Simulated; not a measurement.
The parent structure is ZrN in the rock salt structure (space group Fm-3m, No. 225; a = 4.586 Å; relaxed with 0.1 eV smearing). Axes: x, y, z lie along the cube axes.

Structures relaxed with r2SCAN (PAW, scalar-relativistic without spin-orbit coupling).

Base:

Simulated powder pattern, Mo Kα, λ = 0.71073 Å (kinematic, ideal powder, no thermal factors, no anomalous dispersion; the 8 strongest lines at most, above 2 %, up to 2θ = 40°):

```json
[
 {"2θ (°)": "15.42", "I/Imax (%)": "100", "hkl": "(111)"},
 {"2θ (°)": "17.83", "I/Imax (%)": "92", "hkl": "(200)"},
 {"2θ (°)": "25.32", "I/Imax (%)": "65", "hkl": "(220)"},
 {"2θ (°)": "29.78", "I/Imax (%)": "51", "hkl": "(311)"},
 {"2θ (°)": "31.14", "I/Imax (%)": "23", "hkl": "(222)"},
 {"2θ (°)": "36.11", "I/Imax (%)": "10", "hkl": "(400)"},
 {"2θ (°)": "39.48", "I/Imax (%)": "21", "hkl": "(331)"}
]
```

After one change:

Simulated powder pattern, Mo Kα, λ = 0.71073 Å (kinematic, ideal powder, no thermal factors, no anomalous dispersion; the 8 strongest lines at most, above 2 %, up to 2θ = 40°):

| 2θ (°) | I/Imax (%) |
|---|---|
| 15.52 | 100 |
| 17.83 | 62 |
| 18.16 | 30 |
| 25.32 | 22 |
| 25.56 | 43 |
| 29.83 | 34 |
| 30.25 | 16 |
| 31.34 | 22 |

Which change produced these results?
A) uniaxial strain ε_xx = +2.53 %
B) biaxial strain +3.75 %, plane normal [110], relaxed out of plane
C) uniaxial strain ε_xx = −1.83 %
D) uniaxial strain ε_zz = +5.96 %

C, uniaxial strain ε_xx = −1.83 %. Its volume per atom is 11.84 Å³ against 12.06 Å³, and its space group is I4/mmm (No. 139).

A biaxial case was relaxed in a doubled cell and then solved in the primitive one. Stability against distortions was not tested. All final runs are without spin polarisation.
